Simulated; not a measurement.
# LiNbO3 under a change: pressure 1.5 GPa

Start from LiNbO3 (space group R-3c, No. 167; a = 5.223 Å, c = 13.795 Å (hexagonal axes)).

It is then changed as follows: a hydrostatic pressure of 1.5 GPa.

Computed with PBE (PAW, spin-orbit coupling left out). Settings: 8×8×8 k-points, 0.05 eV Fermi–Dirac smearing.

```csv
quantity,base,changed,shift
density,4.52 g/cm³,4.57 g/cm³,+0.05 g/cm³
lattice parameter a,5.223 Å,5.205 Å,-0.018 Å
c/a ratio,2.641,2.642,+0.001
shortest interatomic distance,1.987 Å,1.971 Å,-0.016 Å
enthalpy H = E + PV relative to the base's energy,–,+0.10 eV/atom,–
band gap,2.50 eV,2.54 eV,+0.033 eV
gap character,"indirect, Γ–S₀ (43 % along) → F","indirect, Γ–S₀ (43 % along) → F",–
width of the top valence band,0.35 eV,0.35 eV,0.00 eV
"valley order (the lowest conduction-band minima on the path, energy above the VBM, named in the base's zone)","F (1/2, 0, 1/2) 2.50 eV; Γ 2.55 eV","F (1/2, 0, 1/2) 2.54 eV; Γ 2.59 eV",–
```

Load acts through the strain it causes; cell and atoms are relaxed under it. Stability against distortions was not tested.
